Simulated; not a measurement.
Starting structure for Pt on the 1x1 (10-10) surface of wurtzite ZnO (cut with top plane O + Zn), one in a 2x1 cell, started at the site 'hollow O'.

Host crystal: wurtzite ZnO, with a band gap (PBE, scalar-relativistic without spin-orbit coupling).

```
CELL_PARAMETERS angstrom
      6.55898     0.00000     0.00000
      0.00000     5.29379     0.00000
      0.00000     0.00000    28.50000
ATOMIC_POSITIONS crystal
  O  0.25000 0.37743 0.33452
  O  0.75000 0.37743 0.33452
  Zn 0.25000 0.03125 0.34633
  Zn 0.75000 0.03125 0.34633
  O  0.00000 0.87215 0.36753
  O  0.50000 0.87215 0.36753
  Zn 0.00000 0.49479 0.36289
  Zn 0.50000 0.49479 0.36289
  O  0.00000 0.37176 0.43285
  O  0.50000 0.37176 0.43285
  Zn 0.00000 0.99599 0.43628
  Zn 0.50000 0.99599 0.43628
  O  0.25000 0.87015 0.46746
  O  0.75000 0.87015 0.46746
  Zn 0.25000 0.49048 0.46515
  Zn 0.75000 0.49048 0.46515
  O  0.25000 0.37015 0.53254
  O  0.75000 0.37015 0.53254
  Zn 0.25000 0.99048 0.53485
  Zn 0.75000 0.99048 0.53485
  O  0.00000 0.87176 0.56715
  O  0.50000 0.87176 0.56715
  Zn 0.00000 0.49599 0.56372
  Zn 0.50000 0.49599 0.56372
  O  0.00000 0.37215 0.63247
  O  0.50000 0.37215 0.63247
  Zn 0.00000 0.99479 0.63711
  Zn 0.50000 0.99479 0.63711
  O  0.25000 0.87743 0.66548
  O  0.75000 0.87743 0.66548
  Zn 0.25000 0.53125 0.65367
  Zn 0.75000 0.53125 0.65367
  Pt 0.12500 0.76302 0.73075
```

Calculation: PBE (plane waves to 420 eV, PAW).

Model: 33-atom slab, 9.4 Å thick at the start under the adsorbate (thin: gaps and levels are the slab's own), 3x4x1 mesh, Fermi-Dirac 0.01 eV, dipole correction, 16 atoms held, the rest relaxed; no symmetry held; spin-polarised, no spin-orbit, no U, no dispersion correction. Held atoms (counted from 1): 1, 2, 3, 4, 5, 6, 7, 8, 9, 10, 11, 12, 13, 14, 15, 16.

Which atoms move most when this structure relaxes, how far, and what energy is gained?

the energy falls by 1.01 eV. The run ends with a moment of 0.0 μB a cell. At the end it is bonded to O + Zn. In PBE this state lies 0.07 eV over the lowest of the starts that converged ('bridge Zn-Zn (span 3.3 Å) #2'). Moves over a fifth of the largest (Å, atoms counted from 1):

| atom | Δx | Δy | Δz |
|---|---|---|---|
| Pt33 | 0.83 | 0.01 | -0.22 |
| Zn31 | 0.00 | -0.67 | 0.49 |
| O29 | 0.00 | 0.65 | 0.17 |

Path of the relaxation:

```json
[
 {"step": "1", "E − E_final (eV)": "1.011"},
 {"step": "3", "E − E_final (eV)": "0.398"},
 {"step": "4", "E − E_final (eV)": "0.333"},
 {"step": "6", "E − E_final (eV)": "0.269"},
 {"step": "8", "E − E_final (eV)": "0.158"},
 {"step": "10", "E − E_final (eV)": "0.016"},
 {"step": "11", "E − E_final (eV)": "0.001"},
 {"step": "13", "E − E_final (eV)": "0.000"}
]
```
